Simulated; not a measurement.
Start of a relaxation of (MgS)3/(MgSe)13 zinc blende (001) superlattice on MgS (MgS and MgSe held in this type, which need not be the stable form):

```
CELL_PARAMETERS angstrom
      4.02922     0.00000     0.00000
      0.00000     4.02922     0.00000
      0.00000     0.00000    48.89900
ATOMIC_POSITIONS crystal
  Mg 0.00000 0.00000 0.00000
  S  0.50000 0.00000 0.02913
  Mg 0.50000 0.50000 0.05826
  S  0.00000 0.50000 0.08740
  Mg 0.00000 0.00000 0.11653
  S  0.50000 0.00000 0.14566
  Mg 0.50000 0.50000 0.17479
  Se 0.00000 0.50000 0.20653
  Mg 0.00000 0.00000 0.23827
  Se 0.50000 0.00000 0.27001
  Mg 0.50000 0.50000 0.30175
  Se 0.00000 0.50000 0.33349
  Mg 0.00000 0.00000 0.36523
  Se 0.50000 0.00000 0.39696
  Mg 0.50000 0.50000 0.42870
  Se 0.00000 0.50000 0.46044
  Mg 0.00000 0.00000 0.49218
  Se 0.50000 0.00000 0.52392
  Mg 0.50000 0.50000 0.55566
  Se 0.00000 0.50000 0.58740
  Mg 0.00000 0.00000 0.61914
  Se 0.50000 0.00000 0.65087
  Mg 0.50000 0.50000 0.68261
  Se 0.00000 0.50000 0.71435
  Mg 0.00000 0.00000 0.74609
  Se 0.50000 0.00000 0.77783
  Mg 0.50000 0.50000 0.80957
  Se 0.00000 0.50000 0.84131
  Mg 0.00000 0.00000 0.87305
  Se 0.50000 0.00000 0.90478
  Mg 0.50000 0.50000 0.93652
  Se 0.00000 0.50000 0.96826
```

Level of theory: PBE (plane waves to 420 eV, PAW). No spin–orbit coupling. Its k-point mesh 6×6×1, Fermi–Dirac width 0.01 eV.

Held fixed: cell quantities a, b, angles; free forces relaxed under 0.02 eV/Å.

**Question.** What does it relax into, and how much energy is released?

**Answer.** The energy falls by 0.102 eV, and the end has space group P-4m2, which the start had and the run cannot lower.

```
CELL_PARAMETERS angstrom
      4.02922     0.00000     0.00000
      0.00000     4.02922     0.00000
      0.00000     0.00000    49.91283
ATOMIC_POSITIONS crystal
  Mg 0.00000 0.00000 0.00160
  S  0.50000 0.00000 0.03029
  Mg 0.50000 0.50000 0.05887
  S  0.00000 0.50000 0.08740
  Mg 0.00000 0.00000 0.11593
  S  0.50000 0.00000 0.14451
  Mg 0.50000 0.50000 0.17319
  Se 0.00000 0.50000 0.20496
  Mg 0.00000 0.00000 0.23678
  Se 0.50000 0.00000 0.26866
  Mg 0.50000 0.50000 0.30054
  Se 0.00000 0.50000 0.33242
  Mg 0.00000 0.00000 0.36429
  Se 0.50000 0.00000 0.39617
  Mg 0.50000 0.50000 0.42805
  Se 0.00000 0.50000 0.45992
  Mg 0.00000 0.00000 0.49179
  Se 0.50000 0.00000 0.52366
  Mg 0.50000 0.50000 0.55553
  Se 0.00000 0.50000 0.58740
  Mg 0.00000 0.00000 0.61926
  Se 0.50000 0.00000 0.65113
  Mg 0.50000 0.50000 0.68300
  Se 0.00000 0.50000 0.71487
  Mg 0.00000 0.00000 0.74675
  Se 0.50000 0.00000 0.77862
  Mg 0.50000 0.50000 0.81050
  Se 0.00000 0.50000 0.84238
  Mg 0.00000 0.00000 0.87426
  Se 0.50000 0.00000 0.90613
  Mg 0.50000 0.50000 0.93801
  Se 0.00000 0.50000 0.96984
```
